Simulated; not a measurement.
Output of an unnamed-code run (abridged):

```
WARN dft: RAYON_NUM_THREADS=1 ignored (pool sized by the plan → 1); use --threads N
Pseudopotentials: kind: paw
Pseudopotential: Sc, paw, valence charge 11
Pseudopotential: Al, paw, valence charge 3
Crystal: 4 atoms, lattice volume = 68.303 Å³
Basis set: ecut = 420 eV, 1357 PW (Γ), exchange–correlation on 60×60×60 points (8 copies of the dense FFT grid, shifted against one another)
Bands: 14, of which v1, the nominal top of the filled ones, is band 10 counted from 1 (9 counted from 0)
Symmetry: 8 space group operations
Space group: P4mm (ITA 99), of the structure as read, at distance tolerance 4.1e-5 Å
k-points: 75 of 512 (time reversal used)
Initial density: superposition of atomic densities (neutral atoms: chi_scale 0, normalization atom), corrected by the library's trained network
Initial wavefunctions: pseudopotential atomic-orbital guess
Eigensolver: davidson
Functional: x = pbe(κ = 0.804, μ = 0.2195149727645171), c = pbe(β = 0.06672455060314922)
SCF iter   1: F=—  HF=-3750.144440 eV  |F-HF|=—  |Δ(HF+E_count)|=         —  Δρ=2.65e-3  dr2=1.43e-2  ethr=1.77e-3  ⟨swp⟩=5.3  Hψ=6092  notcnv=0
all-band conjugate gradients solve this SCF's bands
preconditioner: auto → Kerker (q_TF=auto, 2.223 Å⁻¹)
SCF iter   2: F=—  HF=-3750.141739 eV  |F-HF|=—  |Δ(HF+E_count)|=   2.70e-3  Δρ=1.38e-3  dr2=3.08e-3  ethr=7.15e-5  ⟨swp⟩=1.0  Hψ=1650  notcnv=0
SCF iter   3: F=—  HF=-3750.140986 eV  |F-HF|=—  |Δ(HF+E_count)|=   7.53e-4  Δρ=5.20e-4  dr2=4.78e-4  ethr=1.54e-5  ⟨swp⟩=2.1  Hψ=1478  notcnv=0
SCF iter   4: F=—  HF=-3750.140857 eV  |F-HF|=—  |Δ(HF+E_count)|=   1.29e-4  Δρ=9.60e-5  dr2=6.89e-6  ethr=2.39e-6  ⟨swp⟩=2.0  Hψ=1463  notcnv=0
SCF iter   5: F=—  HF=-3750.140906 eV  |F-HF|=—  |Δ(HF+E_count)|=   4.88e-5  Δρ=1.87e-5  dr2=1.54e-7  ethr=3.45e-8  ⟨swp⟩=2.1  Hψ=1435  notcnv=0
SCF iter   6: F=-3750.140906 eV  HF=-3750.140906 eV  |F-HF|=7.57e-10  |Δ(HF+E_count)|=   4.31e-8  Δρ=3.03e-6  dr2=4.06e-9  ethr=5.00e-10  ⟨swp⟩=4.7  Hψ=4153  notcnv=0
SCF 1 converged in 6 iterations: F = -3750.140906 eV  dr2 = 4.06e-9
SCF converged after 6 iterations
Free energy (F): -3750.140906 eV
Harris-Foulkes:  -3750.140906 eV  (|F-HF|=7.57e-10)
Internal energy: -3750.096783 eV  (E = F + TS)
E sigma→0 (E₀):  -3750.118844 eV
Entropy (-TS):   -0.044124 eV (-11.031 meV/atom)
Fermi energy:    9.268237 eV
--- Per-component energies (eV) ---
  E_band       = -125.006071
  E_kinetic    = 333.361851
  E_local      = -1006.557978  (includes V_loc(G=0)·N_el)
  E_nonlocal   = 114.896342
  E_hartree    = 390.019280
  E_xc         = -225.187178
  E_vxc        = -218.287624  (∫ρ·V_xc dr)
  E_paw        = -2358.560703  (= ΣΔE_a)
  E_vpaw       = -128.458311  (= ΣTr[D̂ρ^β])
  E_aug_tail   = 0.000003  (compensation charges beyond the density's cutoff)
  E_ewald      = -998.068398
  E_smearing   = -0.044124  (= −TS)
  E_closure    = 0.000000  (closes the sum)
  Σ components = -3750.140906   (vs F -3750.140906, Δ=0.00e0)
--- Forces (eV/Å), atoms counted from 1 ---
  atom   1  Sc    -0.00000000     0.00000000    -0.48495863
  atom   2  Al     0.00000000     0.00000000     0.21850044
  atom   3  Al     0.00000000     0.00000000     0.21850044
  atom   4  Al     0.00000000     0.00000000     0.04795761
  max |Σ_I F_I| component: 1.44e-7 eV/Å
--- Stress (GPa, compression-positive) ---
        1.313393       0.000000      -0.000000
        0.000000       1.313393       0.000000
       -0.000000       0.000000       1.326551
  P = ⅓ Tr σ = 1.3178 GPa (13.178 kbar)
  The stress holds the Pulay correction. Without it, at fixed plane waves, as pw.x and ABINIT print it: P = 1.2586 GPa
--- Band table (eV; the first three rows and the last of 75) ---
  k-point 0: bands = ["-39.7250", "-18.4276", "-18.4276", "-18.4275", "-0.7722", "6.6273", "6.6278", "7.4352", "7.4352", "7.4407", "10.5050", "10.5505", "10.5505", "10.5510"]
  k-point 1: bands = ["-39.7248", "-18.4323", "-18.4272", "-18.4272", "-0.6286", "5.5709", "6.7406", "7.4532", "7.4532", "8.1302", "10.4688", "10.4688", "10.5958", "11.0766"]
  k-point 2: bands = ["-39.7244", "-18.4437", "-18.4263", "-18.4263", "-0.2052", "4.1200", "7.0614", "7.4927", "7.4927", "8.9288", "10.3265", "10.3265", "10.7098", "11.6738"]
  k-point 74: bands = ["-39.7214", "-18.4510", "-18.4510", "-18.4510", "4.4503", "4.4536", "4.4536", "4.7830", "6.2918", "6.2918", "6.2936", "10.2068", "11.8630", "11.8677"]
```

The structure:

```
CELL_PARAMETERS angstrom
      4.08770     0.00000     0.00000
      0.00000     4.08770     0.00000
      0.00000     0.00000     4.08770
ATOMIC_POSITIONS crystal
  Sc 0.00000 0.00000 0.01223
  Al 0.00000 0.50000 0.50000
  Al 0.50000 0.00000 0.50000
  Al 0.50000 0.50000 0.00000
```

Question: Write an input that gives this output.

Answer: Other spellings and defaults could give the same log, and not every line can be read from it. The input that was run (DFT, PBE, plane waves, default PAW files):

Unnamed-code input:
```yaml
# Al3Sc
crystal:
  lattice:
    - [4.087700, 0.000000, 0.000000]
    - [0.000000, 4.087700, 0.000000]
    - [0.000000, 0.000000, 4.087700]
  atoms:
    - { symbol: Sc, position: [0.000000, 0.000000, 0.012232] }
    - { symbol: Al, position: [0.000000, 0.500000, 0.500000] }
    - { symbol: Al, position: [0.500000, 0.000000, 0.500000] }
    - { symbol: Al, position: [0.500000, 0.500000, 0.000000] }
basis:
  ecutwfc: 420.0
kpoints:
  mp_grid:
    grid: [8, 8, 8]
hamiltonian:
  xc: pbe
  pseudopotentials:
    kind: paw
scf:
  occupations:
    method: fermi_dirac
    width: 0.1
output:
  forces: true
  eigenvalues: true
  stress: true
```

The starting cell has typed, rounded lattice constants, without a prior relaxation at this level. Its lattice was rescaled by up to half a per cent. One atom was moved a little off its site on purpose. The unnamed code's pressure includes its estimate of the finite-basis (Pulay) stress.

The unnamed code is a first-principles code.
